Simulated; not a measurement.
A structure of Cu-slab on MoSe2 (a run towards one local minimum of the spacing) (MoSe2 trigonal-prismatic (1H); layers strained to one cell) off equilibrium:

```
CELL_PARAMETERS angstrom
      6.56456     0.00000     0.00000
     -3.28228     5.68508     0.00000
      0.00000     0.00000    30.42300
ATOMIC_POSITIONS crystal
  Se 0.33333 0.16667 0.29583
  Se 0.33333 0.66667 0.29583
  Se 0.83333 0.16667 0.29583
  Se 0.83333 0.66667 0.29583
  Mo 0.16667 0.33333 0.35072
  Mo 0.16667 0.83333 0.35072
  Mo 0.66667 0.33333 0.35072
  Mo 0.66667 0.83333 0.35072
  Se 0.33333 0.16667 0.40561
  Se 0.33333 0.66667 0.40561
  Se 0.83333 0.16667 0.40561
  Se 0.83333 0.66667 0.40561
  Cu 0.19048 0.23810 0.50094
  Cu 0.33333 0.66667 0.50094
  Cu 0.47619 0.09524 0.50094
  Cu 0.61905 0.52381 0.50094
  Cu 0.76190 0.95238 0.50094
  Cu 0.90476 0.38095 0.50094
  Cu 0.04762 0.80952 0.50094
  Cu 0.38095 0.47619 0.56869
  Cu 0.52381 0.90476 0.56869
  Cu 0.66667 0.33333 0.56869
  Cu 0.80952 0.76191 0.56869
  Cu 0.95238 0.19048 0.56869
  Cu 0.09524 0.61905 0.56869
  Cu 0.23810 0.04762 0.56869
  Cu 0.42857 0.28571 0.63644
  Cu 0.57143 0.71429 0.63644
  Cu 0.71429 0.14286 0.63644
  Cu 0.85714 0.57143 0.63644
  Cu 0.00000 0.00000 0.63644
  Cu 0.14286 0.42857 0.63644
  Cu 0.28571 0.85714 0.63644
  Cu 0.19048 0.23810 0.70418
  Cu 0.33333 0.66667 0.70418
  Cu 0.47619 0.09524 0.70418
  Cu 0.61905 0.52381 0.70418
  Cu 0.76190 0.95238 0.70418
  Cu 0.90476 0.38095 0.70418
  Cu 0.04762 0.80952 0.70418
```

All values below come from PBE+D3(BJ) (plane waves to 420 eV, PAW). Spin–orbit coupling is left out; the runs are not spin-polarised. Its k-point mesh 6×6×1, Fermi–Dirac width 0.05 eV. A dipole correction is on.

What forces act on the atoms (eV/Å, in the order given)?


```tsv
atom	Fx	Fy	Fz
Se1	0.001	0.003	-0.075
Se2	0.000	0.000	-0.071
Se3	-0.003	-0.001	-0.075
Se4	0.002	-0.002	-0.075
Mo5	-0.001	0.011	0.033
Mo6	0.010	-0.004	0.033
Mo7	0.000	0.000	0.004
Mo8	-0.009	-0.006	0.033
Se9	0.023	-0.006	0.429
Se10	0.000	0.000	0.443
Se11	-0.006	0.023	0.429
Se12	-0.017	-0.016	0.429
Cu13	0.073	-0.040	-0.254
Cu14	0.000	0.000	-0.527
Cu15	-0.044	0.012	-0.269
Cu16	0.032	0.032	-0.269
Cu17	-0.002	0.083	-0.254
Cu18	0.012	-0.044	-0.269
Cu19	-0.071	-0.043	-0.254
Cu20	-0.001	-0.005	-0.001
Cu21	0.005	0.002	-0.001
Cu22	0.000	0.000	-0.010
Cu23	-0.016	0.020	0.021
Cu24	0.025	0.004	0.021
Cu25	-0.004	0.003	-0.001
Cu26	-0.009	-0.023	0.021
Cu27	-0.007	-0.007	-0.094
Cu28	-0.008	-0.008	-0.082
Cu29	0.009	-0.002	-0.094
Cu30	-0.003	0.009	-0.094
Cu31	0.000	0.000	-0.088
Cu32	-0.003	0.011	-0.082
Cu33	0.011	-0.003	-0.082
Cu34	-0.002	0.003	0.161
Cu35	0.000	0.000	0.163
Cu36	0.003	0.001	0.159
Cu37	-0.001	-0.003	0.159
Cu38	-0.002	-0.003	0.161
Cu39	-0.002	0.002	0.159
Cu40	0.004	0.000	0.161
```
